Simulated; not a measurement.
Partial pair distribution functions of a relaxed model of amorphous Si₂₄O₃₀C₈N₆H₆, broadened by 0.06 Å; density 2.20 g/cm³. All values below come from PBE, scalar-relativistic without spin-orbit coupling (plane waves to 420 eV, PAW). In the spin-polarised cell the level spacing at the Fermi energy can part levels of unlike spin.

It comes from a melt-quench run on a machine-learned potential (CHGNet), relaxed afterwards by DFT. O and N atoms were pushed apart under 1.9 Å during the dynamics, to hinder bonds among them. The hot cell started wider than the set density and was brought back towards it in steps. It is the lowest in DFT energy of 2 quenches. It is a model cell: composition and starting density were chosen by hand, and all elements were melted together. No dispersion term was used. Its density started from a set value of 2.20 and ended at 2.20 g/cm³. Cooling (nominally 710 K/ps over its main leg) ran many orders faster than in experiment, which tends to leave more defects and strain. One small periodic cell is one sample of the glass; other quenches scatter about these values. The volume was held where the preparation left it and the shape relaxed, at a PBE pressure of -0.5 GPa (tension). Stress components on the final sampling reach 0.6 GPa. On a 2×2×2 Γ-centred mesh force components of up to 0.13 eV/Å stay, since the relaxation ran on the zone centre alone.

| r (Å) | g Si-O | g Si-C | g Si-Si | g O-O |
|---|---|---|---|---|
| 1.40 | 0.02 | 0.00 | 0.00 | 0.00 |
| 1.50 | 1.04 | 0.00 | 0.00 | 0.00 |
| 1.60 | 8.74 | 0.00 | 0.00 | 0.00 |
| 1.70 | 9.67 | 0.04 | 0.00 | 0.00 |
| 1.80 | 2.00 | 1.82 | 0.00 | 0.00 |
| 1.90 | 0.28 | 8.31 | 0.00 | 0.00 |
| 2.00 | 0.04 | 5.01 | 0.00 | 0.00 |
| 2.10 | 0.00 | 0.60 | 0.00 | 0.00 |
| 2.20 | 0.00 | 0.01 | 0.00 | 0.00 |
| 2.30 | 0.00 | 0.00 | 0.11 | 0.01 |
| 2.40 | 0.02 | 0.02 | 0.96 | 0.34 |
| 2.50 | 0.14 | 0.44 | 1.46 | 1.44 |
| 2.60 | 0.32 | 0.73 | 0.90 | 3.33 |
| 2.70 | 0.55 | 0.26 | 0.68 | 3.38 |
| 2.80 | 0.75 | 1.30 | 1.22 | 3.17 |
| 2.90 | 0.46 | 1.49 | 1.56 | 1.35 |
| 3.00 | 0.49 | 0.55 | 1.96 | 0.75 |
| 3.10 | 0.86 | 0.14 | 2.53 | 0.98 |
| 3.20 | 1.01 | 0.52 | 1.67 | 0.80 |
| 3.30 | 1.13 | 0.20 | 0.85 | 0.72 |
| 3.40 | 1.12 | 0.18 | 1.11 | 0.68 |
| 3.50 | 0.82 | 0.88 | 0.50 | 0.63 |
| 3.60 | 1.02 | 1.30 | 0.38 | 0.65 |
| 3.70 | 0.96 | 1.31 | 0.64 | 0.36 |
| 3.80 | 1.22 | 0.76 | 0.76 | 0.70 |
| 3.90 | 1.43 | 1.02 | 0.48 | 1.04 |
| 4.00 | 1.69 | 1.03 | 0.44 | 0.92 |
| 4.10 | 1.53 | 0.49 | 1.02 | 0.72 |
| 4.20 | 1.58 | 1.27 | 1.09 | 0.77 |
| 4.30 | 1.36 | 1.83 | 1.13 | 1.25 |
| 4.40 | 1.12 | 1.12 | 1.32 | 1.65 |
| 4.50 | 0.88 | 1.31 | 0.96 | 1.19 |
| 4.60 | 0.76 | 1.05 | 1.01 | 1.04 |
| 4.70 | 0.83 | 1.22 | 1.18 | 1.22 |
| 4.80 | 0.82 | 1.15 | 1.11 | 1.02 |
| 4.90 | 0.90 | 0.96 | 0.80 | 0.81 |

Within 2.02 Å each Si has 2.25 O neighbours on average.
